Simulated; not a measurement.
Start of a relaxation of (PbZrO3)4/(SrHfO3)4 cubic perovskite (001) superlattice on SrHfO3 (PbZrO3 and SrHfO3 held in this type, which need not be the stable form; untilted, as the cell's symmetry holds it, where a distortion can lie lower):

```yaml
crystal:
  lattice:
    - [4.15038, 0.00000, 0.00000]
    - [0.00000, 4.15038, 0.00000]
    - [0.00000, 0.00000, 33.61204]
  atoms:
    - { symbol: Pb, position: [0.00000, 0.00000, 0.00000] }
    - { symbol: O, position: [0.50000, 0.50000, 0.00000] }
    - { symbol: Zr, position: [0.50000, 0.50000, 0.06326] }
    - { symbol: O, position: [0.50000, 0.00000, 0.06326] }
    - { symbol: O, position: [0.00000, 0.50000, 0.06326] }
    - { symbol: Pb, position: [0.00000, 0.00000, 0.12652] }
    - { symbol: O, position: [0.50000, 0.50000, 0.12652] }
    - { symbol: Zr, position: [0.50000, 0.50000, 0.18978] }
    - { symbol: O, position: [0.50000, 0.00000, 0.18978] }
    - { symbol: O, position: [0.00000, 0.50000, 0.18978] }
    - { symbol: Pb, position: [0.00000, 0.00000, 0.25304] }
    - { symbol: O, position: [0.50000, 0.50000, 0.25304] }
    - { symbol: Zr, position: [0.50000, 0.50000, 0.31630] }
    - { symbol: O, position: [0.50000, 0.00000, 0.31630] }
    - { symbol: O, position: [0.00000, 0.50000, 0.31630] }
    - { symbol: Pb, position: [0.00000, 0.00000, 0.37956] }
    - { symbol: O, position: [0.50000, 0.50000, 0.37956] }
    - { symbol: Zr, position: [0.50000, 0.50000, 0.44282] }
    - { symbol: O, position: [0.50000, 0.00000, 0.44282] }
    - { symbol: O, position: [0.00000, 0.50000, 0.44282] }
    - { symbol: Sr, position: [0.00000, 0.00000, 0.50532] }
    - { symbol: O, position: [0.50000, 0.50000, 0.50532] }
    - { symbol: Hf, position: [0.50000, 0.50000, 0.56706] }
    - { symbol: O, position: [0.50000, 0.00000, 0.56706] }
    - { symbol: O, position: [0.00000, 0.50000, 0.56706] }
    - { symbol: Sr, position: [0.00000, 0.00000, 0.62880] }
    - { symbol: O, position: [0.50000, 0.50000, 0.62880] }
    - { symbol: Hf, position: [0.50000, 0.50000, 0.69054] }
    - { symbol: O, position: [0.50000, 0.00000, 0.69054] }
    - { symbol: O, position: [0.00000, 0.50000, 0.69054] }
    - { symbol: Sr, position: [0.00000, 0.00000, 0.75228] }
    - { symbol: O, position: [0.50000, 0.50000, 0.75228] }
    - { symbol: Hf, position: [0.50000, 0.50000, 0.81402] }
    - { symbol: O, position: [0.50000, 0.00000, 0.81402] }
    - { symbol: O, position: [0.00000, 0.50000, 0.81402] }
    - { symbol: Sr, position: [0.00000, 0.00000, 0.87576] }
    - { symbol: O, position: [0.50000, 0.50000, 0.87576] }
    - { symbol: Hf, position: [0.50000, 0.50000, 0.93750] }
    - { symbol: O, position: [0.50000, 0.00000, 0.93750] }
    - { symbol: O, position: [0.00000, 0.50000, 0.93750] }
```

Method: PBE (plane waves to 420 eV, PAW). No spin–orbit coupling. Its k-point mesh 6×6×1, Fermi–Dirac width 0.01 eV.

Held fixed: cell quantities a, b, angles; free forces relaxed under 0.02 eV/Å.

Problem. What does it relax into, and how much energy is released?

Solution. The energy falls by 0.048 eV, and the end has space group P4mm, which the start had and the run cannot lower.

```yaml
crystal:
  lattice:
    - [4.15038, 0.00000, 0.00000]
    - [0.00000, 4.15038, 0.00000]
    - [0.00000, 0.00000, 33.44059]
  atoms:
    - { symbol: Pb, position: [0.00000, 0.00000, 0.00097] }
    - { symbol: O, position: [0.50000, 0.50000, 0.00108] }
    - { symbol: Zr, position: [0.50000, 0.50000, 0.06404] }
    - { symbol: O, position: [0.50000, 0.00000, 0.06405] }
    - { symbol: O, position: [0.00000, 0.50000, 0.06405] }
    - { symbol: Pb, position: [0.00000, 0.00000, 0.12689] }
    - { symbol: O, position: [0.50000, 0.50000, 0.12696] }
    - { symbol: Zr, position: [0.50000, 0.50000, 0.18990] }
    - { symbol: O, position: [0.50000, 0.00000, 0.18992] }
    - { symbol: O, position: [0.00000, 0.50000, 0.18992] }
    - { symbol: Pb, position: [0.00000, 0.00000, 0.25278] }
    - { symbol: O, position: [0.50000, 0.50000, 0.25284] }
    - { symbol: Zr, position: [0.50000, 0.50000, 0.31579] }
    - { symbol: O, position: [0.50000, 0.00000, 0.31585] }
    - { symbol: O, position: [0.00000, 0.50000, 0.31585] }
    - { symbol: Pb, position: [0.00000, 0.00000, 0.37877] }
    - { symbol: O, position: [0.50000, 0.50000, 0.37870] }
    - { symbol: Zr, position: [0.50000, 0.50000, 0.44179] }
    - { symbol: O, position: [0.50000, 0.00000, 0.44320] }
    - { symbol: O, position: [0.00000, 0.50000, 0.44320] }
    - { symbol: Sr, position: [0.00000, 0.00000, 0.50414] }
    - { symbol: O, position: [0.50000, 0.50000, 0.50419] }
    - { symbol: Hf, position: [0.50000, 0.50000, 0.56627] }
    - { symbol: O, position: [0.50000, 0.00000, 0.56630] }
    - { symbol: O, position: [0.00000, 0.50000, 0.56630] }
    - { symbol: Sr, position: [0.00000, 0.00000, 0.62828] }
    - { symbol: O, position: [0.50000, 0.50000, 0.62834] }
    - { symbol: Hf, position: [0.50000, 0.50000, 0.69040] }
    - { symbol: O, position: [0.50000, 0.00000, 0.69043] }
    - { symbol: O, position: [0.00000, 0.50000, 0.69043] }
    - { symbol: Sr, position: [0.00000, 0.00000, 0.75241] }
    - { symbol: O, position: [0.50000, 0.50000, 0.75247] }
    - { symbol: Hf, position: [0.50000, 0.50000, 0.81453] }
    - { symbol: O, position: [0.50000, 0.00000, 0.81453] }
    - { symbol: O, position: [0.00000, 0.50000, 0.81453] }
    - { symbol: Sr, position: [0.00000, 0.00000, 0.87646] }
    - { symbol: O, position: [0.50000, 0.50000, 0.87661] }
    - { symbol: Hf, position: [0.50000, 0.50000, 0.93858] }
    - { symbol: O, position: [0.50000, 0.00000, 0.93736] }
    - { symbol: O, position: [0.00000, 0.50000, 0.93736] }
```
